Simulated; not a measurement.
A periodic model of amorphous Ti20Si5N25: The frame is taken from the quench, at a set temperature of 300 K (mean kinetic temperature of the stretch 314 K), run with the CHGNet potential and a short-range wall. N atoms were pushed apart under 1.9 Å during the dynamics, to hinder bonds among them. The volume is set by the preparation, not predicted. It is a model cell: composition and starting density were chosen by hand, and all elements were melted together. Formal charges leave 25 electrons over. Levels lie close to the Fermi energy in this frame, and no moments were tried. The stretch lasted under a few ps.

```
Ti4N5Si
1.0
    8.02056     0.00000     0.00000
    0.00000     8.02056     0.00000
    0.00000     0.00000     8.02056
Ti Si N
20 5 25
Direct
  0.30536   0.35093   0.97434
  0.97016   0.37597   0.83864
  0.35442   0.30263   0.30370
  0.79253   0.30697   0.51773
  0.24447   0.98135   0.26753
  0.55930   0.56160   0.35238
  0.87385   0.72538   0.78905
  0.96583   0.97768   0.54278
  0.98645   0.25694   0.22008
  0.55394   0.85400   0.68365
  0.55999   0.66657   0.99739
  0.72079   0.11276   0.81586
  0.88444   0.68046   0.41366
  0.06298   0.05707   0.89463
  0.23586   0.62913   0.21524
  0.20029   0.73668   0.90473
  0.26532   0.76955   0.53761
  0.78220   0.95030   0.14057
  0.66771   0.35834   0.06831
  0.33772   0.14324   0.62690
  0.45706   0.98933   0.00442
  0.13348   0.40336   0.52887
  0.44988   0.43801   0.68521
  0.58589   0.09226   0.37544
  0.89841   0.61928   0.10846
  0.44751   0.95421   0.45686
  0.29590   0.52711   0.43448
  0.14851   0.18338   0.43705
  0.33582   0.99147   0.82784
  0.19420   0.17438   0.09536
  0.64989   0.89975   0.92076
  0.09326   0.52394   0.03171
  0.76221   0.81215   0.58271
  0.81403   0.44013   0.26964
  0.85977   0.18273   0.00979
  0.94113   0.49853   0.60690
  0.08764   0.84126   0.71498
  0.52199   0.13088   0.16549
  0.53860   0.29502   0.83574
  0.35724   0.81938   0.09654
  0.23778   0.35913   0.71786
  0.45239   0.47035   0.14526
  0.90950   0.17684   0.68841
  0.54679   0.30803   0.49289
  0.71102   0.73082   0.21299
  0.98640   0.83659   0.02187
  0.78274   0.54086   0.93562
  0.41906   0.64833   0.75781
  0.08738   0.81207   0.36435
  0.80942   0.07840   0.34982
```

The numbers are results of PBE, scalar-relativistic without spin-orbit coupling (plane waves to 420 eV, PAW), not measurements. Sampling: one k-point at (1/4, 1/4, 1/4); Fermi-Dirac width 0.1 eV; no spin polarisation, though the count of electrons is odd. One k-point is coarse where levels lie close to the Fermi energy, as here: forces can move by some tenths of an eV/Å on a denser mesh.

Task: What static pressure (without the ions' kinetic part) does the frame have on this sampling and cutoff?

Result: 1.14 GPa

Task: List the forces that the calculation returns.

Result: 
```csv
atom,Fx,Fy,Fz
Ti1,-0.70,0.84,-0.35
Ti2,-0.15,1.07,0.89
Ti3,-0.77,-0.80,-0.60
Ti4,0.95,0.82,-1.53
Ti5,-0.33,0.62,0.88
Ti6,0.87,-0.46,0.06
Ti7,-0.24,0.66,-0.57
Ti8,0.69,0.59,-0.57
Ti9,-0.53,-0.78,-0.02
Ti10,-0.71,-0.40,-0.67
Ti11,-0.72,0.54,0.64
Ti12,-1.03,1.41,0.88
Ti13,-0.03,-2.36,0.13
Ti14,0.70,-1.18,0.03
Ti15,-0.76,-0.28,-0.37
Ti16,1.02,1.23,-1.05
Ti17,0.18,-0.21,1.40
Ti18,1.84,0.33,-2.07
Ti19,0.27,-1.47,-0.01
Ti20,1.01,-1.43,0.05
Si21,-0.23,-0.34,0.21
Si22,-0.34,-0.24,0.15
Si23,0.58,0.72,0.14
Si24,0.86,0.08,0.09
Si25,0.50,0.14,0.21
N26,-1.22,-1.40,0.63
N27,-0.21,-0.06,1.06
N28,0.40,1.54,0.44
N29,-0.60,0.71,-0.51
N30,0.59,-0.22,0.65
N31,-0.62,0.11,0.04
N32,0.99,-1.28,-0.24
N33,0.25,0.24,-0.23
N34,-0.21,0.28,0.38
N35,0.02,0.71,0.00
N36,1.08,0.47,-0.66
N37,-0.29,0.02,-0.76
N38,0.56,-1.29,0.07
N39,-0.41,0.48,-0.43
N40,-0.14,-0.34,0.70
N41,-0.11,0.10,0.26
N42,-0.48,1.08,-0.70
N43,1.35,-0.40,0.18
N44,-1.74,-0.29,-1.12
N45,-0.14,-0.20,0.86
N46,-1.05,-0.55,-0.01
N47,-0.27,0.39,0.14
N48,0.14,-0.49,0.30
N49,0.23,-0.07,-0.11
N50,-1.05,1.35,1.09
```
(forces in eV/Å)
